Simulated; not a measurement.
Take Bi$_{2}$Te$_{3}$ in the Bi2Te3 type structure (space group R-3m, No. 166; a = 4.315 Å, c = 29.619 Å (hexagonal axes)) as the base.

It is then changed as follows: the layers are restacked (one layer a cell, next layer shifted by [0, 0], start P-3m1; shifts [u, v] are in units of the layer's in-plane vectors (at 120° in hexagonal layers), while a₁, a₂ are such vectors taken at 60°) and relaxed.

Levels (PAW): PBEsol-D3(BJ) (420 eV, no spin-orbit coupling); r2SCAN (500 eV, no spin-orbit coupling); HSE06 (420 eV, no SOC); PBEsol+SOC (420 eV, spin-orbit coupling included).

At the geometry relaxed with PBEsol-D3(BJ), these levels gave the following band gaps, in shuffled order: (a) 0.32 eV, (b) 0.27 eV, (c) 0.68 eV, (d) 0.51 eV.

The k-meshes were Γ-centred 9×9×4 (6×6×2 for HSE06). The PBEsol+SOC gap is read at mesh points only, so a denser mesh may give a smaller value.

Problem. Match each gap to its level.

Solution. (a) PBEsol-D3(BJ); (b) PBEsol+SOC; (c) HSE06; (d) r2SCAN.

Single-point levels were not relaxed again; they use the geometry named. The spin-orbit shifts are approximate. With Bi and Te present, leaving out spin-orbit coupling can shift gaps and masses markedly. Relaxations keep the symmetry of their start, so a distortion to a lower symmetry or another phase is not found. A zero or small gap at this level can be the functional's error rather than a property of the material.
